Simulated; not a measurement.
For ZnS (R3m, No. 160, 10 atoms in the cell; start COD 9013410; the formula has other measured phases), PBEsol (plane waves, PAW) gives:

```
Property                   Result
-------------------  ------------
lattice parameter a       3.783 Å
c axis length            46.527 Å
cohesive energy      3.30 eV/atom
band gap                  2.14 eV
```

Question: What does HSE06 (PAW) give for the same quantities?

Answer: 
- lattice constant a: 3.834 Å (grows by 1.3 %)
- lattice parameter c: 47.058 Å (increases by 1.1 %)
- cohesive energy: 2.98 eV/atom (decreases by 0.32 eV/atom)
- band gap: 3.34 eV (rises by 1.20 eV)

Changes are worked out from the printed values.

Unless a cell is named, each level is at its own relaxed cell (PBEsol 19.22, HSE06 19.97 Å³/atom).

Density-functional gaps are differences of (generalised) Kohn–Sham levels.

Caveats: the relaxation could not lower the start's symmetry, so the cell can be a saddle point above a distorted one (PBEsol, HSE06). The program's density-functional and Hartree–Fock values are scalar-relativistic unless marked +SOC, with PAW data made under PBE.
